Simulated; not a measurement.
Substrate model: beta-cristobalite SiO2(100) with geminal silanols, 2x2 cell, lowest Si atoms H-capped and held; cell 10.3 x 10.3 Å; in-plane lattice constant set by hand; about 5 Å thick over the host's atoms, 20 atoms held. Computed with PBE-D3(BJ) (plane waves to 420 eV, PAW). Sampling: 1x1x1 k points. The slab states were run without spin polarisation. No spin-orbit coupling. No Hubbard U. Results hold for this slab, coverage and mesh. No zero-point or entropy terms are included. Each state was relaxed from one prepared geometry.

One H2O a cell is brought to the surface left by an earlier step (the surface fragment of WCl6 exchanges a second ligand with a neighbouring O-H group), after HCl has left. Relaxed result near the molecule:

```
atom    x (Å)   y (Å)  z (Å)
------  -----  ------  -----
Si(2)   5.322  10.700  5.758
O(36)   1.524  10.314  6.571
H(37)   1.486   9.513  7.126
O(40)   1.108   5.322  6.868
O(44)   4.161  10.842  6.890
H(45)   3.209  10.727  6.648
O(46)   6.705  10.247  6.513
H(47)   6.511   9.653  7.294
O(48)   6.336   5.190  6.795
H(49)   6.040   5.227  7.732
O(50)   3.742   5.859  6.514
W(a0)   2.589   5.447  7.930
Cl(a2)  1.450   4.953  9.865
Cl(a4)  4.562   5.773  9.326
Cl(a5)  2.175   7.734  8.338
Cl(a6)  3.140   3.236  7.737
O(c0)   5.649   8.974  8.617
H(c1)   5.395   8.054  8.812
H(c2)   4.811   9.443  8.440
```

Q: What is the energy change on arrival against the free H2O and the slab before, and how much of it is dispersion?

A: -0.65 eV (negative: bound); the D3 term gives -0.15 eV of it. Its closest contacts to the rest of the cell: O(c0)...H(47) 1.72 Å, H(c2)...H(47) 2.06 Å, H(c2)...O(44) 2.19 Å. The H2O stays whole and forms no bond to W; a surface O-H group donates a hydrogen bond to its oxygen.

The cristobalite slab is an idealised model of a hydroxylated silica surface, not a relaxed bulk phase.
